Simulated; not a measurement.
# wurtzite GaN: the defect Hf on the Ga site (Hf_Ga)

Computed with PBE, PAW (plane waves to 420 eV). A 3×2×2 supercell of 96 sites was used; the energies come from a 2×2×2 shifted sampling of its zone. Site at the start: the Ga site. Finite-size correction: monopole term and site-potential alignment. Dielectric constants: PBE linear response of the host. Host gap at this level: 1.71 eV. These values are not converged in cell size to better than tenths of an eV. Levels are measured in PBE's own, too narrow, gap. Spin–orbit coupling is left out, which matters for these heavy elements. Each state is the lowest found from its start.

Formation energies E_f are given with the Fermi level at the valence-band maximum. Chemical conditions: Ga-rich (Δμ(Ga) = 0.00 eV, Δμ(Hf) = -2.43 eV, bounded by rock-salt HfN; only phases computed here count, gases as isolated molecules at 0 K); N-rich (Δμ(Ga) = -0.88 eV, Δμ(Hf) = -3.51 eV, bounded by Hf3N4 (I-43d); only phases computed here count, gases as isolated molecules at 0 K). Reference phases: Ga: alpha gallium, Hf: hcp Hf.

```csv
charge,moment (μB),largest move off a lattice site (Å),image correction with alignment (eV),"E_f, Ga-rich (eV)","E_f, N-rich (eV)"
+1,not spin-polarised,0.09,0.41,-0.54,-0.34
0*,quenched,0.09,–,–,–
−1*,not spin-polarised,0.09,–,–,–
```

* At this level the carrier isn't localised at the defect: at charge 0 electrons occupy the conduction band; at charge −1 electrons occupy the conduction band. Such a state is shallow or no state of the defect, and this cell gives it no level.

Starting moments that weren't kept: charge 0 began with 1 μB and ended with 0.0.

Flagged in the runs: a doubtful potential alignment, a host whose relaxation on this sampling wasn't shown to rest.
